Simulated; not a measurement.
The structure below was relaxed with PBE, no spin-orbit coupling, earlier PAW set.

```yaml
crystal:
  lattice:
    - [3.11488, 0.00000, 0.00000]
    - [0.00000, 3.11488, 0.00000]
    - [0.00000, 0.00000, 11.71826]
  atoms:
    - { symbol: Ga, position: [0.00000, 0.00000, 0.50000] }
    - { symbol: Ga, position: [0.50000, 0.50000, 0.23726] }
    - { symbol: As, position: [0.00000, 0.00000, 0.00000] }
    - { symbol: Ga, position: [0.50000, 0.50000, 0.76274] }
    - { symbol: B, position: [0.50000, 0.00000, 0.89423] }
    - { symbol: B, position: [0.00000, 0.50000, 0.63187] }
    - { symbol: B, position: [0.50000, 0.00000, 0.36813] }
    - { symbol: B, position: [0.00000, 0.50000, 0.10577] }
```

**Question.** Find the space group and the Wyckoff positions.

**Answer.** Space group P-4m2 (No. 115); a = b = 3.115 Å, c = 11.718 Å, α = β = γ = 90.00°

| atom | site | symmetry | x | y | z |
|---|---|---|---|---|---|
| Ga | 1d | -4m2 | 0.0000 | 0.0000 | 0.5000 |
| Ga | 2f | 2mm. | 0.5000 | 0.5000 | 0.2373 |
| As | 1a | -4m2 | 0.0000 | 0.0000 | 0.0000 |
| B | 2g | 2mm. | 0.0000 | 0.5000 | 0.1058 |
| B | 2g | 2mm. | 0.5000 | 0.0000 | 0.3681 |

**Question.** Describe the coordination.

**Answer.** The crystal has 8 atoms in its conventional cell. Lattice parameters: a = b = 3.115 Å, c = 11.718 Å, α = β = γ = 90.00°. Ga1 sees 4 B at 2.194 Å. Ga2 is coordinated by 4 B at 2.186–2.191 Å. As is coordinated by 4 B at 1.990 Å (tetrahedral). B1 is surrounded by 2 As at 1.990 Å and 2 Ga at 2.191 Å. B2 sees 4 Ga at 2.186–2.194 Å. (Neighbours: up to the widest gap in distance over summed covalent radii, below 1.35, at either atom; cation-cation and far metal-metal contacts left out.)

Each cell is one ordered arrangement of few atoms, which overstates ordering effects compared with a random alloy. No phonon test of stability was made. All final runs are without spin polarisation. The cell was made from BAs by this change: x(Ga) = 0.75, 8 atoms, P-4m2. Under x(Ga) = 0.75, 8 atoms, P-4m2 the cell changed shape so far that it is another structure.
